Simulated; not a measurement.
A bare Li wire along [111], 31 atoms a period, stretched and compressed along its axis from its relaxed period of 3.019 Å. From -3 to +3 % the atoms kept the unstrained wire's fractional positions, as the forces on them were too small to set off a relaxation, so the wire's width was in effect held fixed. Only at +6 % did the atoms relax, which lowers the energy and force there against a wire of fixed width.

The numbers are results of PBE (plane waves to 420 eV, PAW), not measurements. Mesh 1×1×22. No spin polarisation. Periodic along z alone, with about 11 Å of vacuum beside it. An idealised model, cut from the bulk lattice. Only distortions within the start's symmetry and period were free. Buckling under compression is shut out by symmetry and the short period. Energies are free energies at a Fermi–Dirac width of 0.05 eV, from the unstrained cell.

```json
[
 {"strain (%)": "-3.0", "energy (meV a period)": "+66", "axial force (nN)": "-2.39"},
 {"strain (%)": "-1.5", "energy (meV a period)": "+16", "axial force (nN)": "-1.14"},
 {"strain (%)": "0.0", "energy (meV a period)": "0", "axial force (nN)": "-0.04"},
 {"strain (%)": "+1.5", "energy (meV a period)": "+13", "axial force (nN)": "+0.96"},
 {"strain (%)": "+3.0", "energy (meV a period)": "?", "axial force (nN)": "?"},
 {"strain (%)": "+6.0", "energy (meV a period)": "?", "axial force (nN)": "?"}
]
```

Question: Some entries are withheld; supply them.

Answer: 
- +3.0, energy (meV a period): +53
- +3.0, axial force (nN): +1.87
- +6.0, energy (meV a period): +190
- +6.0, axial force (nN): +3.04
